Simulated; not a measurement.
# CoSi2: response to strain

The reference is CoSi2 (space group Fm-3m, No. 225; not spin-polarised; relaxed with 0.1 eV smearing).

```xyz
3
Lattice="0.0000 2.6806 2.6806 2.6806 0.0000 2.6806 2.6806 2.6806 0.0000" Properties=species:S:1:pos:R:3 pbc="T T T"
Co     0.0000     0.0000     0.0000
Si     1.3403     1.3403     1.3403
Si     4.0209     4.0209     4.0209
```

Cartesian axes are those of the cell as printed.

Strains are applied to the cell and any free atomic positions relax; under biaxial strain the out-of-plane vector relaxes too.

The values are results of PBE (plane waves to 420 eV, PAW, no SOC), earlier PAW set, not measurements.

Candidates:
(a) isotropic strain −5.30 %
(b) isotropic strain −2.32 %
(c) isotropic strain +2.99 %
(d) biaxial strain −0.75 %, plane normal [111], relaxed out of plane

Notes on the quantities. energy relative to the base: free energy F.

**Question.** Order them by energy relative to the base, highest first.

**Answer.** (a) isotropic strain −5.30 % (+0.219 eV/atom), (c) isotropic strain +2.99 % (+51 meV/atom), (b) isotropic strain −2.32 % (+38 meV/atom), (d) biaxial strain −0.75 %, plane normal [111], relaxed out of plane (+1.5 meV/atom)

Stability against distortions was not tested. Seeded moments were not kept for the base. The final runs are not spin-polarised. An odd electron count without spin: CoSi2.

The program is a first-principles code.
